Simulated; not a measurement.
## K2Te: response to strain

Start from K₂Te in the anti-fluorite structure (space group Fm-3m, No. 225; a = 8.091 Å). Axes: x, y, z lie along the cube axes.

Strains are applied to the cell and any free atomic positions relax.

The values are results of plane-wave PAW DFT at the PBEsol level (unnamed code 420 eV), no spin-orbit coupling, not measurements.

Notes on the quantities. pressure: mean of the normal stresses, compression positive; energy relative to the base: free energy F.

| change | pressure | smallest direct gap | energy relative to the base | volume per atom | band gap |
|---|---|---|---|---|---|
| base | 0.01 GPa | 2.23 eV | 0 meV/atom | 44.14 Å³ | 2.16 eV |
| uniaxial strain ε_zz = −3.00 % | 0.46 GPa | 2.28 eV | +3.1 meV/atom | 42.81 Å³ | 2.21 eV |
| uniaxial strain ε_zz = −2.50 % | 0.38 GPa | 2.28 eV | +2.2 meV/atom | 43.03 Å³ | 2.20 eV |
| uniaxial strain ε_zz = −1.50 % | 0.23 GPa | 2.26 eV | +0.8 meV/atom | 43.48 Å³ | 2.19 eV |
| uniaxial strain ε_zz = −1.00 % | 0.15 GPa | 2.25 eV | +0.4 meV/atom | 43.70 Å³ | 2.18 eV |
| uniaxial strain ε_zz = −0.50 % | 0.08 GPa | 2.24 eV | +0.1 meV/atom | 43.92 Å³ | 2.17 eV |
| uniaxial strain ε_zz = +0.50 % | -0.06 GPa | 2.21 eV | +0.1 meV/atom | 44.36 Å³ | 2.15 eV |
| uniaxial strain ε_zz = +1.00 % | -0.13 GPa | 2.20 eV | +0.3 meV/atom | 44.58 Å³ | 2.13 eV |
| uniaxial strain ε_zz = +2.50 % | -0.33 GPa | 2.15 eV | +2.0 meV/atom | 45.24 Å³ | 2.08 eV |
| uniaxial strain ε_zz = +3.00 % | -0.39 GPa | 2.14 eV | +2.9 meV/atom | 45.46 Å³ | 2.07 eV |

With Te present, leaving out spin-orbit coupling can change the band edges. No phonon test of stability was made.
